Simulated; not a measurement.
Defect: Al vacancy in rhombohedral LaAlO3, charge state -3. The step: one Al atom jumps into the vacancy from a nearby Al site; the atom moves 3.94 Å along (0.34, 0.69, 0.17) of the unit cell; the moving atom starts with neighbours O at 1.83, O at 1.88, O at 1.94, 3 O at 1.95 Å and ends with O at 1.83, O at 1.88, O at 1.94, 3 O at 1.95 Å. DFT values are from the program (plane-wave PAW, 420 eV unless said) in a cell of 120 host sites, spin-restricted, static, with no finite-size correction. The charge state is imposed; whether it is stable for some Fermi level was not computed. Forms of the defect that were not tried may lie lower. For the PBE band: the saddle point's order was not checked.

```csv
Level,Forward barrier (eV),Cost of the band or of the saddle's single point
"PBE, the Γ point alone, band relaxed",6.42,about 90 core-minutes (a rough figure)
"PBE, a 2×2×2 k-point mesh shifted by half a step along c, same geometries",6.58,roughly 5 core-minutes
"r2SCAN at 500 eV, the Γ point alone, same geometries",6.83,roughly 90 core-seconds
```

The program is a first-principles code.
